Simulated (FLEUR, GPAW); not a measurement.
A GPAW input for a self-consistent single point of Na2S (P1, 3 atoms in the cell) (DFT LDA (Perdew-Wang 92), plane waves, GPAW PAW datasets LDA (gpaw-data 1.0.1)):

```python
from ase import Atoms
from ase.units import GPa
from gpaw import GPAW

atoms = Atoms(['Na', 'Na', 'S'],
              cell=[[0.000000, 3.249155, 3.249155],
                    [3.249155, 0.000000, 3.249155],
                    [3.249155, 3.249155, 0.000000]],
              scaled_positions=[[0.252996, 0.270607, 0.228330],
                                [0.726793, 0.757430, 0.766386],
                                [0.020211, -0.028037, 0.005284]],
              pbc=True)

calc = GPAW(mode={'name': 'pw', 'ecut': 850},
            xc='LDA',
            kpts={'size': (6, 6, 6), 'gamma': True},
            occupations={'name': 'fermi-dirac', 'width': 0.0},
            nbands=-8,
            convergence={'bands': -6},
            symmetry={'symmorphic': False, 'tolerance': 0.0005},
            maxiter=120,
            txt='-')

atoms.calc = calc

energy = atoms.get_potential_energy()
print('Energy (eV):', round(energy, 6))
forces = atoms.get_forces()
print('Forces (eV/Ang):')
print(forces.round(5))
stress = atoms.get_stress()
print('Stress (GPa, Voigt):', (stress / GPa).round(4))
```

Problem. Give the FLEUR input for the same structure, mesh, smearing and functional.

Solution. This is the input that was run; spellings and numerical settings could be chosen otherwise.

Input of the input generator:

```
Na2S crystal
&input film=f /
0.0000000000 6.1400130865 6.1400130865
6.1400130865 0.0000000000 6.1400130865
6.1400130865 6.1400130865 0.0000000000
1.0
1.0 1.0 1.0

3
11 0.2529960000 0.2706070000 0.2283300000
11 0.7267930000 0.7574300000 0.7663860000
16 0.0202110000 -0.0280370000 0.0052840000

&comp jspins=1 /
&exco xctyp='pz' /
&kpt div1=6 div2=6 div3=6 gamma=t /
&end /
```

```xml
<?xml version="1.0" encoding="UTF-8" standalone="no"?>
<fleurInput fleurInputVersion="0.39">
   <comment>
      Na2S crystal                                                                                        
   </comment>
   <calculationSetup>
      <cutoffs Kmax="4.3" Gmax="17.2" GmaxXC="17.2" numbands="0"/>
      <scfLoop itmax="80" minDistance="0.00001" maxIterBroyd="25" imix="Anderson" alpha="0.05" precondParam="0.0" spinf="2.0"/>
      <coreElectrons ctail="T" frcor="F" kcrel="0" coretail_lmax="0"/>
      <xcFunctional name="pz" relativisticCorrections="F"/>
      <magnetism jspins="1"/>
      <soc l_soc="F" theta="0.0" phi="0.0" spav="F"/>
      <expertModes spex="0" secvar="F"/>
      <geometryOptimization l_f="T" forcealpha="1.0" forcemix="BFGS" epsdisp="0.00001" epsforce="0.00001"/>
      <ldaU l_linMix="F" mixParam="0.05" spinf="1.0"/>
   </calculationSetup>
   <cell>
      <bzIntegration valenceElectrons="24.0" mode="hist" fermiSmearingEnergy="0.0001">
         <kPointListSelection listName="default-1"/>
         <!-- k-points included here -->
         <xi:include xmlns:xi="http://www.w3.org/2001/XInclude" href="kpts.xml"> </xi:include>
      </bzIntegration>
      <!-- symmetry operations included here -->
      <xi:include xmlns:xi="http://www.w3.org/2001/XInclude" href="sym.xml"> </xi:include>
      <bulkLattice scale="1.0">
         <bravaisMatrix>
            <row-1>    0.0000000000000000     6.1400130864999998     6.1400130864999998</row-1>
            <row-2>    6.1400130864999998     0.0000000000000000     6.1400130864999998</row-2>
            <row-3>    6.1400130864999998     6.1400130864999998     0.0000000000000000</row-3>
         </bravaisMatrix>
      </bulkLattice>
   </cell>
   <atomSpecies>
      <species name="Sodium (Na)" element="Na" atomicNumber="11">
         <mtSphere radius="2.32" gridPoints="801" logIncrement="0.014"/>
         <atomicCutoffs lmax="10" lnonsphr="8"/>
         <electronConfig flipSpins="F">
            <coreConfig>(1s1/2)</coreConfig>
            <valenceConfig>(2s1/2) (2p1/2) (2p3/2) (3s1/2)</valenceConfig>
            <stateOccupation state="(3s1/2)" spinUp="0.5" spinDown="0.5"/>
         </electronConfig>
         <energyParameters s="3" p="3" d="3" f="4"/>
         <lo type="SCLO" l="0" n="2" eDeriv="0"/>
         <lo type="SCLO" l="1" n="2" eDeriv="0"/>
      </species>
      <species name="Sulfur (S)" element="S" atomicNumber="16">
         <mtSphere radius="2.32" gridPoints="801" logIncrement="0.015"/>
         <atomicCutoffs lmax="10" lnonsphr="8"/>
         <electronConfig flipSpins="F">
            <coreConfig>(1s1/2) (2s1/2) (2p1/2) (2p3/2)</coreConfig>
            <valenceConfig>(3s1/2) (3p1/2) (3p3/2)</valenceConfig>
            <stateOccupation state="(3p1/2)" spinUp="0.6666666666667" spinDown="0.6666666666667"/>
            <stateOccupation state="(3p3/2)" spinUp="1.3333333333333" spinDown="1.3333333333333"/>
         </electronConfig>
         <energyParameters s="3" p="3" d="3" f="4"/>
      </species>
   </atomSpecies>
   <atomGroups>
      <atomGroup species="Sodium (Na)">
         <relPos label="                   1">.2529960000 .2706070000 .2283300000</relPos>
         <force calculate="T" relaxXYZ="TTT"/>
      </atomGroup>
      <atomGroup species="Sodium (Na)">
         <relPos label="                   2">-.2732070000 -.2425700000 -.2336140000</relPos>
         <force calculate="T" relaxXYZ="TTT"/>
      </atomGroup>
      <atomGroup species="Sulfur (S)">
         <relPos label="                   3">.0202110000 -.0280370000 .0052840000</relPos>
         <force calculate="T" relaxXYZ="TTT"/>
      </atomGroup>
   </atomGroups>
   <output dos="F" band="F" slice="F">
      <checks vchk="F" cdinf="F"/>
      <bandDOS minEnergy="-.5*Htr" maxEnergy="0.5*Htr" sigma="0.015" storeEVData="T"/>
      <vacuumDOS vacdos="F" integ="F" star="F" nstars="0" locx1="0.0" locy1="0.0" locx2="0.0" locy2="0.0" nstm="0" tworkf="0.0"/>
      <unfoldingBand unfoldBand="F" supercellX="1" supercellY="1" supercellZ="1"/>
      <plotting iplot="0" polar="F">
         <plot TwoD="T" vec1="  1.0  0.0  0.0" vec2="  0.0  1.0  0.0" vec3="  0.0  0.0  1.0" zero="  0.0  0.0  0.0" file="plot"/>
      </plotting>
      <chargeDensitySlicing numkpt="0" minEigenval="0.0" maxEigenval="0.0" nnne="0" pallst="F"/>
      <specialOutput eonly="F"/>
      <magneticCircularDichroism mcd="F" energyLo="-10.0" energyUp="0.0"/>
   </output>
  <!-- We include the file relax.xml here to enable relaxations (see documentation) -->
  <xi:include xmlns:xi="http://www.w3.org/2001/XInclude" href="relax.xml"> <xi:fallback/> </xi:include>
</fleurInput>
```

Basis, cutoffs, solver keys and any potentials are the target program's own. This input uses DFT, LDA (Perdew-Zunger), all-electron FLAPW (FLEUR), scalar-relativistic valence. LDA parametrisations can differ slightly between programs.

The starting cell comes from a database of computed structures (which also holds hypothetical and non-ambient phases and stackings), without a prior relaxation at this level. Its atoms were displaced at random from the sites of space group no. 225.
